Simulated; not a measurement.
The parent structure is Mg$_{2}$Si (space group Fm-3m, No. 225; a = 6.340 Å).

Level of theory: r2SCAN, no SOC, earlier PAW set.

One change was made to it. Results:

The shortest interatomic distance decreases by 0.061 Å, from 2.745 Å to 2.684 Å; the band gap falls by 0.08 eV to 0.37 eV; the electron mass (principal values) changes from 0.19, 0.19, 0.56 mₑ (at X) to 0.19, 0.19, 0.57 mₑ (at X).

Which of these changes matches the shifts?
A) pressure 4.5 GPa
B) pressure 9 GPa
C) pressure 2.1 GPa
D) pressure 22.5 GPa
E) pressure 0.9 GPa

A, pressure 4.5 GPa. For comparison, the band gap in the other runs: pressure 0.9 GPa gives 0.43 eV; pressure 9 GPa gives 0.30 eV; pressure 2.1 GPa gives 0.41 eV; pressure 22.5 GPa gives 0.11 eV.

Load acts through the strain it causes; cell and atoms are relaxed under it. Masses are band curvatures over ±0.01 Å⁻¹ around the edge. Whether these cells are dynamically stable was not tested. Competing high-pressure phases were not computed. A zero or small gap of Mg2Si under pressure 9 GPa and Mg2Si under pressure 22.5 GPa can be the functional's error rather than a property of the material.
